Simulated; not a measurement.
By hand: surface energy of the W(100) slab, the mean of its two faces

Subject: the surface energy of the W(100) slab, the mean of its two faces. Reaction: 11 W (bcc) → cell A.

A: a slab of W (bcc, Im-3m) cut along (100), 11 atoms, square cell of 3.18 Å (10.1 Å²), symmetry P4/mmm, 15.6 Å thick under 16 Å of vacuum, in-plane vectors held at the crystal's; planes from bottom to top: W × 11; unreconstructed 1×1 surface, relaxed in a cell too small for the c(2×2) reconstruction that real W(100) takes on cooling; spin state with PBE: run without spin.

Method: PAW, neutral cells at 0 K with nuclei at rest, on structures from PBE. The program runs with its default PAW set. Other levels take these structures. The lattices are those relaxed with PBE, so at other levels the solids can be strained, which adds to the spread. A D3(BJ) dispersion term was computed beside PBE and is taken off; LDA was run without one. Spin-orbit coupling is left out.

Total energies of the cells in eV, at zero smearing width. They compare only within one column; the weights balance every element.

```json
[
 {"cell": "A: W(100) slab", "atoms": "11", "weight": "+1", "PBE": "-114227.99185", "LDA": "-111422.42661"},
 {"cell": "W (bcc)", "atoms": "1", "weight": "−11", "PBE": "-10384.82278", "LDA": "-10129.81274"}
]
```

PBE: (-114227.99185) − 11 × (-10384.82278) = 5.0587 eV; dividing by 2 × 10.136 Å² and converting at 16.022 J/m² per eV/Å² gives 4.00 J/m².

LDA: (-111422.42661) − 11 × (-10129.81274) = 5.5135 eV; dividing by 2 × 10.136 Å² and converting at 16.022 J/m² per eV/Å² gives 4.36 J/m².
